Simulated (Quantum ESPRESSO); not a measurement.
Output of a Quantum ESPRESSO run (abridged):

```
     G-vector sticks info
     --------------------
     sticks:   dense  smooth     PW     G-vecs:    dense   smooth      PW
     Sum        1481    1481    421                92597    92597   13781

     bravais-lattice index     =            6
     lattice parameter (alat)  =       7.4225  a.u.
     unit-cell volume          =     873.9518 (a.u.)^3
     number of atoms/cell      =            6
     number of atomic types    =            3
     number of electrons       =        56.00
     number of Kohn-Sham states=           34
     kinetic-energy cutoff     =      85.0000  Ry
     charge density cutoff     =     340.0000  Ry
     scf convergence threshold =      1.0E-10
     mixing beta               =       0.7000
     number of iterations used =            8  plain     mixing
     Exchange-correlation= PBESOL
                           (   1   4  10   8   0   0   0)

     crystal axes: (cart. coord. in units of alat)
               a(1) = (   1.000000   0.000000   0.000000 )
               a(2) = (   0.000000   1.000000   0.000000 )
               a(3) = (   0.000000   0.000000   2.137139 )

     reciprocal axes: (cart. coord. in units 2 pi/alat)
               b(1) = (  1.000000  0.000000  0.000000 )
               b(2) = (  0.000000  1.000000  0.000000 )
               b(3) = (  0.000000  0.000000  0.467915 )

     ./Bi.upf
     Pseudo is Norm-conserving + core correction, Zval = 15.0
     Using radial grid of 1474 points,  8 beta functions with:

     ./Br.upf
     Pseudo is Norm-conserving + core correction, Zval =  7.0
     Using radial grid of 1098 points,  6 beta functions with:

     ./O.upf
     Pseudo is Norm-conserving + core correction, Zval =  6.0
     Using radial grid of  936 points,  5 beta functions with:

     atomic species   valence    mass     pseudopotential
     Bi               15.00   208.98040     Bi( 1.00)
     Br                7.00    79.90400     Br( 1.00)
     O                 6.00    15.99900     O ( 1.00)

     16 Sym. Ops., with inversion, found ( 8 have fractional translation)

   Cartesian axes

     site n.     atom                  positions (alat units)
         1        Bi     tau(   1) = (   0.0000000   0.5000000   1.8196459  )
         2        Bi     tau(   2) = (   0.5000000   0.0000000   0.3174934  )
         3        Br     tau(   3) = (   0.5000000   0.0000000   1.4218174  )
         4        Br     tau(   4) = (   0.0000000   0.5000000   0.7153219  )
         5        O      tau(   5) = (   0.0000000   0.0000000   0.0000000  )
         6        O      tau(   6) = (   0.5000000   0.5000000   0.0000000  )

     number of k points=    12  Fermi-Dirac smearing, width (Ry)=  0.0007
                       cart. coord. in units 2pi/alat
        k(    1) = (   0.0833333   0.0833333   0.0779859), wk =   0.1481481
        k(    2) = (   0.0833333   0.0833333  -0.2339576), wk =   0.0740741
        k(    3) = (   0.0833333   0.2500000   0.0779859), wk =   0.2962963
   [... 9 lines left out ...]

     Dense  grid:    92597 G-vectors     FFT dimensions: (  48,  48,  96)

     Initial potential from superposition of free atoms

     starting charge      55.9984, renormalised to      56.0000

     Self-consistent Calculation

     iteration #  1     ecut=    85.00 Ry     beta= 0.70
     Davidson diagonalization with overlap
     ethr =  1.00E-02,  avg # of iterations =  2.0

     total energy              =    -455.04891799 Ry
     estimated scf accuracy    <       1.22050738 Ry

     iteration #  2     ecut=    85.00 Ry     beta= 0.70
     Davidson diagonalization with overlap
     ethr =  2.18E-03,  avg # of iterations =  3.2

     total energy              =    -454.35690823 Ry
     estimated scf accuracy    <       7.10364983 Ry

     iteration #  3     ecut=    85.00 Ry     beta= 0.70
     Davidson diagonalization with overlap
     ethr =  2.18E-03,  avg # of iterations =  2.6

     total energy              =    -455.60395709 Ry
     estimated scf accuracy    <       1.00272527 Ry

   [... 8 blocks of this kind left out ...]

     iteration # 12     ecut=    85.00 Ry     beta= 0.70
     Davidson diagonalization with overlap
     ethr =  3.15E-12,  avg # of iterations =  3.0

     total energy              =    -455.71716368 Ry
     estimated scf accuracy    <          1.4E-10 Ry

     iteration # 13     ecut=    85.00 Ry     beta= 0.70
     Davidson diagonalization with overlap
     ethr =  2.57E-13,  avg # of iterations =  2.3

     End of self-consistent calculation

          k = 0.0833 0.0833 0.0780 ( 11549 PWs)   bands (ev):

   -15.1411 -14.9655 -14.9633 -14.9547 -14.9339 -14.9293 -14.9167 -14.8937
   -14.8873 -14.8632 -11.4981  -9.1269  -6.6356  -6.4369  -2.7244  -0.5812
     2.1294   2.3704   4.5687   4.8872   5.1547   5.3410   5.4799   5.8574
     6.1491   6.1627   6.2435   6.5874   9.5837  10.1149  11.3816  11.8716
    13.0675  13.1432

          k = 0.0833 0.0833-0.2340 ( 11556 PWs)   bands (ev):

   -15.1411 -14.9655 -14.9633 -14.9546 -14.9339 -14.9293 -14.9167 -14.8937
   -14.8873 -14.8632 -11.4976  -9.1269  -6.7233  -6.3394  -2.7300  -0.5989
     2.1142   2.3758   4.5421   4.9146   5.1644   5.3381   5.7047   5.7812
     5.7960   6.2583   6.4775   6.6258   9.4774   9.8007  11.5151  11.7641
    13.0644  13.1407

   [... 10 blocks of this kind left out ...]

     the Fermi energy is     7.9017 ev

!    total energy              =    -455.71716368 Ry
     estimated scf accuracy    <          1.1E-11 Ry
     smearing contrib. (-TS)   =       0.00000000 Ry
     internal energy E=F+TS    =    -455.71716368 Ry

     The total energy is F=E-TS. E is the sum of the following terms:
     one-electron contribution =    -250.21689531 Ry
     hartree contribution      =     157.25574496 Ry
     xc contribution           =    -122.04245277 Ry
     ewald contribution        =    -240.71356056 Ry

     convergence has been achieved in  13 iterations

     Forces acting on atoms (cartesian axes, Ry/au):

     atom    1 type  1   force =     0.00000000    0.00000000   -0.00096397
     atom    2 type  1   force =     0.00000000    0.00000000    0.00096397
     atom    3 type  2   force =     0.00000000    0.00000000    0.00303885
     atom    4 type  2   force =     0.00000000    0.00000000   -0.00303885
     atom    5 type  3   force =     0.00000000    0.00000000    0.00000000
     atom    6 type  3   force =     0.00000000    0.00000000    0.00000000

     Total force =     0.004509     Total SCF correction =     0.000021

          total   stress  (Ry/bohr**3)                   (kbar)     P=      -11.30
  -0.00009269   0.00000000   0.00000000          -13.64        0.00        0.00
   0.00000000  -0.00009269   0.00000000            0.00      -13.64        0.00
   0.00000000   0.00000000  -0.00004509            0.00        0.00       -6.63

   JOB DONE.
```

Reconstruct the input of this run.

Other spellings and defaults could give the same log, and not every line can be read from it. The input that was run (DFT, PBEsol, plane waves, PseudoDojo standard norm-conserving (PBESOL) pseudopotentials):

```fortran
&CONTROL
 calculation = 'scf'
 prefix = 'BiBrO'
 outdir = './work'
 pseudo_dir = './'
 tprnfor = .true.
 tstress = .true.
/
&SYSTEM
 ibrav = 6
 A = 3.9278300000
 C = 8.3943200000
 nat = 6
 ntyp = 3
 ecutwfc = 85
 occupations = 'smearing'
 smearing = 'fermi-dirac'
 degauss = 0.000734986
/
&ELECTRONS
 conv_thr = 1.0d-10
 mixing_beta = 0.7
/
ATOMIC_SPECIES
Bi   208.9804  Bi.upf
Br    79.9040  Br.upf
O     15.9990  O.upf
ATOMIC_POSITIONS {crystal}
Bi    0.0000000000    0.5000000000    0.8514400000
Bi    0.5000000000    0.0000000000    0.1485600000
Br    0.5000000000    0.0000000000    0.6652900000
Br    0.0000000000    0.5000000000    0.3347100000
O     0.0000000000    0.0000000000    0.0000000000
O     0.5000000000    0.5000000000    0.0000000000
K_POINTS {automatic}
6 6 3  1 1 1
```

The starting cell comes from a database of computed structures (which also holds hypothetical and non-ambient phases and stackings), without a prior relaxation at this level.
